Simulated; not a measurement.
Consider this model of amorphous Si24O51Cr2.

```xyz
77
Lattice="10.7517 -0.0111 -0.3390 -0.0111 10.0266 -0.1415 -0.3390 -0.1415 10.6786" Properties=species:S:1:pos:R:3 pbc="T T T"
Si     1.1074     1.7068     4.3363
Si     9.2291     2.7854     3.5163
Si     5.5011     5.2404     0.5527
Si     0.5779     0.5226     7.0239
Si     4.0099     3.2215     7.7651
Si     8.4532     0.8953     7.7317
Si     1.4339     6.7224     2.7533
Si     8.0304     3.5962     6.2904
Si     3.9143     1.2401     3.6053
Si     8.0294     6.5900     6.9470
Si     5.0725     3.4978     5.0734
Si     5.3554     5.7819     8.4692
Si     8.6678     0.5690     0.0878
Si     4.2478     8.5521     5.0234
Si     0.0636     5.4368     0.5745
Si     8.2398     9.8055     2.7834
Si     8.2997     3.7055     0.8676
Si     3.0977     7.6988     7.6012
Si     3.1444     1.1878     0.6442
Si     0.1669     8.9105     4.3411
Si     2.3597     3.7703    10.3073
Si     7.0807     8.9697     5.4111
Si     3.4510     0.4694     8.5356
Si     4.4088     5.9991     3.2467
O      8.5568     3.8380     2.4790
O      8.5801     5.0717     6.7434
O      6.6434     6.4606     7.7740
O      1.8964     0.4266     7.9807
O      0.8758     7.4588     4.1060
O      5.1464     2.0488     4.3067
O      4.7407     7.3168     4.1113
O      7.8691     0.0372     6.4733
O      3.8731     3.6391     6.1875
O      0.9224     0.1703     3.7924
O      4.8718     4.6419     3.9696
O     10.6405     6.9555    -0.4293
O      3.9938     6.3574     7.7962
O      5.4563     6.1699    10.0433
O      3.8890     8.9314     8.3433
O      7.8588     0.3547     9.1721
O      6.7626     4.1905     0.6079
O      2.6025     2.1564     3.9329
O      9.1735     7.4683     7.7367
O      4.2874     1.5967     7.6759
O      3.0336     8.0885     6.0108
O      2.1012    10.0164     0.2644
O      9.4821     8.8141     3.2125
O      9.4116     4.6197     0.0558
O      5.3195     6.1108     1.9058
O      1.6977     7.8565     1.6348
O      7.7266     7.4663     5.5967
O      8.1154     2.4880     7.4904
O      4.0583     4.5197     0.2885
O      8.6221     1.3044     3.3091
O      5.2494     4.1363     8.3634
O      0.8508     1.7345     5.9560
O     10.1320     9.9356     0.0113
O      7.8419     9.7966     1.1777
O      2.3235     2.5983     0.5121
O      0.3499     5.6337     2.1637
O      3.7477     9.7856     4.1034
O      6.4974     3.7338     5.8009
O     10.0889     0.7695     7.7053
O      0.0888     2.7395     3.6070
O      2.6767     3.4927     8.7070
O      4.0626     1.1216     1.9908
O      8.9858     3.1961     5.0537
O      2.8024     5.8982     3.0247
O      1.6056     7.3792     8.1773
O      5.5333     8.9934     5.9177
O      3.8052     0.9790    10.0435
O      8.5584     2.1697     0.4138
O      7.0495     9.3454     3.8096
O      1.0110     4.7025    10.4187
O      0.1674     9.2209     5.9650
Cr    -0.0324     7.2987     8.8884
Cr     0.7953     8.8421     0.4246
```

Computed with PBE, scalar-relativistic without spin-orbit coupling (plane waves to 420 eV, PAW). The spin-polarised run ended with no net moment, but an absolute magnetisation of 5.7 μB per cell.

Preparation: random packing, a CHGNet melt and quench, and a DFT relaxation. O atoms were pushed apart under 1.9 Å during the dynamics, to hinder bonds among them. The hot cell started wider than the set density and was brought back towards it in steps. It is the lowest in DFT energy of 3 quenches. It is a model cell: composition and starting density were chosen by hand, and all elements were melted together. No dispersion term was used. Its density started from a set value of 2.30 and ended at 2.30 g/cm³. Cooling (nominally 320 K/ps over its main leg) ran many orders faster than in experiment, which tends to leave more defects and strain. A cell of this size samples the disorder only roughly. The volume was held where the preparation left it and the shape relaxed, at a PBE pressure of 0.5 GPa. Stress components on the final sampling reach 0.5 GPa.

Bonds are counted up to Si-Si 2.60 Å, Si-O 1.90 Å, Si-Cr 2.75 Å, O-O 1.58 Å, O-Cr 2.46 Å, Cr-Cr 3.06 Å. Two cations that share two anions don't count as bonded, nor two that share one unless they lie closer than Si-Si 2.38 Å, Si-Cr 2.68 Å, Cr-Cr 2.97 Å.

Problem. Give the coordination numbers, mean bond lengths and angles.

Solution. 
| Quantity | Result |
|---|---|
| Mean coordination of Si by anions | 4.00 (24 with 4) |
| Mean coordination of O | 2.02 (50 with 2, 1 with 3) |
| Mean coordination of Cr by anions | 3.50 (1 with 3, 1 with 4); the two Cr also share one close contact |
| Mean Si-O bond | 1.633 Å (spread 0.015 Å, 96 counted) |
| Mean O-Cr bond | 1.838 Å (spread 0.127 Å, 7 counted) |
| Mean Cr-Cr close contact | 2.666 Å (spread 0.000 Å, 1 counted) |
| Bond angle at Si | mean 109.5°, spread 4.2° |
| Bond angle at O | mean 140.3°, spread 16.8° |
| Angle at Cr, counting the Cr-Cr contact as a bond | mean 104.1°, spread 27.3° |

Problem. Which atoms depart from the most common coordination of their element?

Solution. O36 has 3 (Si15 1.68 Å, Cr76 1.81 Å, Cr77 2.15 Å); all other O have 2 and all Si have 4. Cr has no most common coordination, as its two atoms differ: Cr76 has 3 O neighbours and Cr77 has 4 (O46 1.76 Å, O57 1.80 Å, O50 1.80 Å, O36 2.15 Å). The two Cr lie 2.67 Å apart.
